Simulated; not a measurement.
Take PbTiO₃ in the cubic perovskite structure (space group Pm-3m, No. 221; a = 3.920 Å) as the base.

All numbers come from PBEsol, PAW, 420 eV (spin-orbit coupling left out), earlier PAW set.

For the base:

| Item | Result |
|---|---|
| Valley order | Γ 1.58 eV; a point along ⟨100⟩, about 0.1 Å⁻¹ from Γ 1.58 eV; X along ⟨100⟩ 1.58 eV; a point along ⟨111⟩, about 0.7 Å⁻¹ from Γ 2.61 eV |
| Hole mass | 0.22 mₑ along k, 0.74 mₑ across (at X) |
| Shortest interatomic distance | 1.960 Å |

It is then changed as follows: a hydrostatic pressure of 30 GPa.

### Question
How does this affect the valley order?

### Answer
The valley order (the lowest conduction-band minima on the path, energy above the VBM, named in the base's zone) changes from Γ 1.58 eV; a point along ⟨100⟩, about 0.1 Å⁻¹ from Γ 1.58 eV; X along ⟨100⟩ 1.58 eV; a point along ⟨111⟩, about 0.7 Å⁻¹ from Γ 2.61 eV to X along ⟨100⟩ 1.33 eV; a point along ⟨111⟩, about 0.7 Å⁻¹ from Γ 2.54 eV.

### Question
How does this affect the hole mass?

### Answer
The hole mass becomes 0.18 mₑ along k, 0.70 mₑ across (at X) (base: 0.22 mₑ along k, 0.74 mₑ across (at X)).

### Question
How does this affect the shortest interatomic distance?

### Answer
The shortest interatomic distance falls by 0.077 Å to 1.883 Å.

With Pb present, leaving out spin-orbit coupling can change the band edges. The levels and masses belong to the bands next to the band gap. Load acts through the strain it causes; cell and atoms are relaxed under it. Masses are band curvatures over ±0.01 Å⁻¹ around the edge. Along k means along the line from Γ to the band edge. No phonon test of stability was made. Competing high-pressure phases were not computed. The final runs are not spin-polarised. Many cubic perovskites are stable only at high temperature; tilts and polar distortions were not tested. This is not the structure that PbTiO3 has at room temperature and ambient pressure.
